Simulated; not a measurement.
Surface: beta-cristobalite SiO2(100) with geminal silanols, 2x2 cell, lowest Si atoms H-capped and held; cell 10.3 x 10.3 Å; in-plane lattice constant set by hand; about 5 Å thick over the host's atoms, 20 atoms held. Level of theory: PBE-D3(BJ) (plane waves to 420 eV, PAW). Sampling: 1x1x1 k points. The slab states were run without spin polarisation. A thicker slab, a larger cell or a denser mesh can move such energies by a tenth of an eV or more. No zero-point or entropy terms are included. Each state was relaxed from one prepared geometry.

End state of this step: the surface fragment of TMB exchanges a second ligand with a neighbouring O-H group. Atoms near the product:

```
atom     x (Å)   y (Å)  z (Å)
------  ------  ------  -----
Si(0)    0.101   0.378  5.747
Si(1)    0.347   5.504  5.723
O(13)    0.547   1.699  4.906
O(14)   -0.215   4.284  4.805
O(36)    1.485  -0.037  6.564
O(38)   -1.069   0.686  6.819
H(39)   -2.014   0.467  6.630
O(40)    1.877   5.169  6.225
H(41)   -0.537   2.890  8.252
O(42)   -0.743   5.726  6.945
H(43)   -0.763   5.005  7.598
H(45)    3.151   0.477  6.617
B(a0)    2.743   5.994  6.925
C(a5)    0.384   3.142  8.791
H(a6)    1.228   3.154  8.092
H(a7)    0.305   4.115  9.293
H(a8)    0.553   2.370  9.550
C(a9)    2.242   7.073  7.969
H(a10)   2.394   6.684  8.989
H(a11)   2.857   7.982  7.904
H(a12)   1.176   7.322  7.884
```

Task: What energy does it take to move CH4 into the gas, one a cell, with the surface relaxed behind it, and what are its closest contacts before it leaves?

Result: 0.19 eV. Its closest contacts to the rest of the cell: H(a7)...H(43) 2.19 Å, H(41)...H(43) 2.23 Å, C(a5)...H(43) 2.49 Å.

Here TMB is trimethylboron. The cristobalite slab is an idealised model of a hydroxylated silica surface, not a relaxed bulk phase.
